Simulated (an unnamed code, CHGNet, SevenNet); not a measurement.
**How well does each level of theory give the enthalpy of formation of B20 (FeSi-type) MnSi?**

Reference value: -0.408 ± 0.02 eV/atom (measured, 298 K, copied from a table, unchecked, no zero-point or thermal correction; as tabulated in Wang et al. (2021), doi:10.1038/s41598-021-94550-5).

```
level (code)     value (eV/atom)  difference (eV/atom)
---------------  ---------------  --------------------
CHGNet 0.3.0              -0.491                -0.083
CHGNet-r²SCAN             -0.438                -0.030
SevenNet-l3i5             -0.468                -0.060
LDA (unnamed code)              -0.516                -0.108
PBE (unnamed code)              -0.452                -0.044
PBEsol (unnamed code)           -0.528                -0.120
r²SCAN (unnamed code)           -0.399                +0.009
```

Once the reference is moved by up to 0.100 eV/atom (a margin picked here for doubts on the reference and the settings, and for temperature and zero-point motion) and values within 0.010 eV/atom count as equal, the nearest can be r²SCAN (+0.009 eV/atom), CHGNet-r²SCAN (-0.030 eV/atom), PBE (-0.044 eV/atom), SevenNet-l3i5 (-0.060 eV/atom), CHGNet 0.3.0 (-0.083 eV/atom) or LDA (-0.108 eV/atom). Farthest off of all rows at the reference as printed: PBEsol (-0.120 eV/atom). Within the reference's own bar: r²SCAN.

The measured value isn't corrected to a static lattice, so vibrations enter the comparison. Spin-polarised runs: LDA (parallel moments), PBE (parallel moments), PBEsol (parallel moments), r²SCAN (parallel moments). The moment per Mn is about 0.6 µB in LDA, 0.9 µB in PBEsol, 1.0 µB in PBE and 2.2 µB in r²SCAN. MnSi is a weak itinerant magnet with a small measured moment, so r²SCAN's close enthalpy comes with a far too strongly magnetic state and may owe to cancelling errors. CHGNet 0.3.0: the energies of CHGNet 0.3.0 can hold anion corrections fitted to measured formation enthalpies. LDA, PBE, PBEsol, r²SCAN: the magnetic order was assumed, not searched for or taken from measurement. Values are at the level's own equilibrium cell. The unnamed code's density-functional and Hartree–Fock values are scalar-relativistic unless marked +SOC, with PAW data made under PBE.

Machine-learned potentials (CHGNet 0.3.0, CHGNet-r²SCAN, SevenNet-l3i5) are trained on DFT data: a solid inside that data is no test of them.

Differences are worked out from the printed values.

The unnamed code is a first-principles code.
